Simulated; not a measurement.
**Step by step: formation energy of AgAu (P4/mmm) from the elements**

Subject: the formation energy of AgAu (P4/mmm) from the elements. Reaction: Au (fcc) + Ag (fcc) → AgAu (P4/mmm). The sign is products less reactants. The value is per atom of the solid.

AgAu (P4/mmm), 2 atoms in the cell; this is a structure built by hand that this text hasn't matched to a measured one. Conventional cell: a = b = 2.921 Å, c = 4.181 Å, α = β = γ = 90.00°.

Setting: static, neutral cells (PAW) whose structures rest at the PBE level. The program runs with its PAW set soft_1. A dispersion term (D3(BJ), or D4 for r2SCAN) was computed beside these levels and is taken off wherever the name lacks it. The runs are scalar-relativistic, without spin-orbit coupling.

Total energies of the cells in eV, at zero smearing width. They compare only within one column; the weights balance every element.

| cell | atoms | weight | PBE |
|---|---|---|---|
| AgAu (P4/mmm) | 2 | +1 | -20741.94567 |
| Au (fcc) | 1 | −1 | -13151.21181 |
| Ag (fcc) | 1 | −1 | -7590.61499 |

PBE: (-20741.94567) − (-13151.21181) − (-7590.61499) = -0.119 eV; dividing by 2 atoms gives -0.06 eV/atom.

What follows from the PBE value: A formula unit of AgAu has 2 atoms, so it forms with -0.0594 × 2 = -0.119 eV, or -11.5 kJ/mol at 96.485 kJ/mol per eV.
